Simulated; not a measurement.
**Response to strain in MgO**

The parent structure is MgO in the rock salt structure (space group Fm-3m, No. 225; a = 4.254 Å). Axes: x, y, z lie along the cube axes.

Strains are applied to the cell and any free atomic positions relax; under biaxial strain the out-of-plane vector relaxes too.

Computed with Kohn–Sham DFT with the PBE functional, run with PAW and 420 eV plane waves, without spin-orbit coupling.

```tsv
biaxial strain, plane normal [001], relaxed out of plane (%)	band gap (eV)
0	4.46
1	4.32
2	?
2.5	4.12
3	4.05
```

Question: Fit E_g = E₀ + Dε (ε in %) to the rows shown and predict the withheld row.

Answer: Least squares on the printed values gives E₀ = 4.46 eV, D = -136 meV per % of strain (largest residual 0.00 eV); this predicts 4.19 eV, and the run gives 4.19 eV, in agreement.

Whether these cells are dynamically stable was not tested.
